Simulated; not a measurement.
The parent structure is TlCl in the CsCl type structure (space group Pm-3m, No. 221).

```xyz
2
Lattice="3.7692 0.0000 0.0000 0.0000 3.7692 0.0000 0.0000 0.0000 3.7692" Properties=species:S:1:pos:R:3 pbc="T T T"
Tl     0.0000     0.0000     0.0000
Cl     1.8846     1.8846     1.8846
```

Cartesian axes are those of the cell as printed.

Level of theory: PBEsol, no spin-orbit coupling.

It is then changed as follows: every lattice vector is stretched by 3.00 %; the atoms relax in the strained cell.

Question: Predict the stress tensor and what it implies for the stiffness.

Answer: Stress of the strained cell less that of the base (GPa, compression positive):
```
  -2.11    0.00    0.00
   0.00   -2.11    0.00
   0.00    0.00   -2.11
```

Then B = −ΔP/(ΔV/V₀) with ΔV/V₀ = 0.0927 gives secant stiffness values (nonlinear terms included at this strain): B ≈ 23 GPa.

As a check, the harmonic strain energy −½ V₀ Δσ:ε is 16 meV/atom; the computed energy rise is 18 meV/atom.

No phonon test of stability was made.
